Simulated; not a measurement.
Take BeSe in the zinc blende structure (space group F-43m, No. 216; a = 5.1618 Å) as the base. Axes: x, y, z lie along the cube axes.

Method: r2SCAN (PAW; 500 eV plane waves; no SOC).

A first run, uniaxial strain ε_zz = −0.55 %, gives secant values C11 ≈ 140 GPa and C12 ≈ 53 GPa from its stress. A second run applies isotropic strain −1.56 %.

Q: What does linear elasticity predict for the bulk modulus −ΔP/(ΔV/V₀) in the second run, and what does the run give?

A: Linear elasticity: (C11 + 2 C12)/3 = 82 GPa. The run gives 89 GPa; any difference comes from nonlinear terms at these strains and numerical noise.

No phonon test of stability was made.
